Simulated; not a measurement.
We consider BaFI (P4/nmm, No. 129), described by r²SCAN0 (PAW).

Numerical settings: plane-wave cutoff 520 eV, 6×6×4 k mesh (along the axes of the cell as run), Fermi–Dirac smearing 0.01 eV, scalar-relativistic PAW data made under PBE.

Cell (relaxed with PBEsol):

BaFI is modelled in the tetragonal space group P4/nmm, origin choice 1 (No. 129), Pearson symbol tP6. Conventional cell: a = 4.597 Å, b = 4.597 Å, c = 7.895 Å, α = 90.00°, β = 90.00°, γ = 90.00°. Ba on 2c is coordinated by 4 F at 2.663 Å and 4 I at 3.548 Å and 1 I at 3.781 Å and 1 I at 4.113 Å. I on 2c is surrounded by 4 Ba at 3.548 Å and 1 Ba at 3.781 Å and 1 Ba at 4.113 Å. F on 2a is coordinated by 4 Ba at 2.663 Å (tetrahedral). (Neighbours: up to the widest gap in distance over summed covalent radii, below 1.35, at either atom; cation-cation and far metal-metal contacts left out.)

Problem. Predict the band gap.

Solution. 
* **band gap**: 5.86 eV (on the SCF k mesh)

Note: cell and atoms aren't relaxed at this level (largest force component 0.04 eV/Å, pressure 1.6 GPa).

Spin–orbit coupling is not included.

Static lattice: no zero-point or thermal effects.

Cost on a shared machine: about 11 core-minutes (a rough figure).
